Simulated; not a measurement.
Start of a relaxation of Ga(N,As) alloy cell Ga8As3N5 (wurtzite start), prepared with a machine-learned potential:

```xyz
16
Lattice="7.4183 -0.0212 -0.0050 -0.0181 6.0415 0.0063 -0.0039 0.0059 5.6312" Properties=species:S:1:pos:R:3 pbc="T T T"
Ga    -0.2907     1.7700     0.1663
Ga     4.0538     2.1735     0.1586
Ga     2.1452     4.7561    -0.2460
Ga     5.2570     5.2266     0.1600
Ga     1.8339     1.3893     2.4878
Ga     5.5008     0.9613     2.8695
Ga     4.0320     3.8884     2.9502
Ga    -0.3124     3.8714     2.5152
N     -0.2898     1.9026     2.1227
N      3.9624     2.0693     2.1399
As     1.9340     4.9135     2.1858
N      5.3954     5.1152     2.1417
As     1.9512     1.1739     4.9827
N      5.4310     0.9830     4.9366
N      3.9239     3.9916     4.9510
As    -0.1903     4.0607     4.9616
```

All values below come from PBE (plane waves to 420 eV, PAW). Scalar-relativistic, without spin–orbit coupling. Its k-point mesh 3×4×4, Fermi–Dirac width 0.01 eV.

Held fixed: nothing of the cell; free forces relaxed under 0.03 eV/Å.

Question: What does it relax into, and how much energy is released?

Answer: The energy falls by 0.359 eV, and the end has space group P1.

```xyz
16
Lattice="7.1689 -0.0153 -0.0060 -0.0128 6.0193 0.0083 -0.0044 0.0077 5.7090" Properties=species:S:1:pos:R:3 pbc="T T T"
Ga    -0.2965     1.7831     0.1731
Ga     3.8504     2.1596     0.1618
Ga     2.1177     4.7748    -0.2626
Ga     5.1650     5.1775     0.1507
Ga     1.7733     1.3555     2.6009
Ga     5.3256     0.9485     2.9635
Ga     3.8387     3.9083     2.9979
Ga    -0.3309     3.9055     2.5813
N     -0.2216     1.9359     2.1503
N      3.7681     2.0689     2.1849
As     1.8208     4.9637     2.1192
N      5.2536     5.0759     2.1674
As     1.8472     1.1116     5.0064
N      5.2480     0.9817     5.0579
N      3.8307     3.9644     5.0093
As    -0.1097     4.0018     4.9768
```
